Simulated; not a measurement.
Take GaP in the zinc blende structure (space group F-43m, No. 216; a = 5.4517 Å) as the base.

The other end (x = 1) is GaAs in the zinc blende structure (space group F-43m, No. 216): 22.73 Å³/atom, gap 0.97 eV.

Level of theory: r2SCAN (PAW, scalar-relativistic without spin-orbit coupling), earlier PAW set.

Base values:

| Item | Result |
|---|---|
| Band gap | 1.85 eV |

Modification: As replaces 75.0 % of the P, ordered in a cell of 8 atoms (starting symmetry P-43m) and fully relaxed.

Tabulated Pauling electronegativity and covalent radius: P 2.19, 1.07 Å; As 2.18, 1.19 Å.

Starting cell:

```
CELL_PARAMETERS angstrom
     -5.61363     0.00000     0.00000
      0.00000    -5.61363     0.00000
      0.00000     0.00000     5.61363
ATOMIC_POSITIONS crystal
  As 0.25000 0.25000 0.75000
  P  0.75000 0.25000 0.25000
  As 0.25000 0.75000 0.25000
  As 0.75000 0.75000 0.75000
  Ga 0.00000 0.00000 0.00000
  Ga 0.50000 0.00000 0.50000
  Ga 0.00000 0.50000 0.50000
  Ga 0.50000 0.50000 0.00000
```

### Question
What happens to the gap character?

### Answer
The gap character (in this cell's own zone, which can be folded) amounts to direct at Γ.

### Question
How does this affect the band gap?

### Answer
The band gap shrinks by 0.563 eV to 1.28 eV.

### Question
Predict the new mean first-shell distances.

### Answer
The mean first-shell distances comes out as P–Ga 2.388 Å (end compound 2.361 Å), As–Ga 2.444 Å (end compound 2.453 Å).

These are small ordered cells, not random alloys; other orderings at the same x differ. Whether these cells are dynamically stable was not tested. Labels are those of the standard path for the cell's own space group.
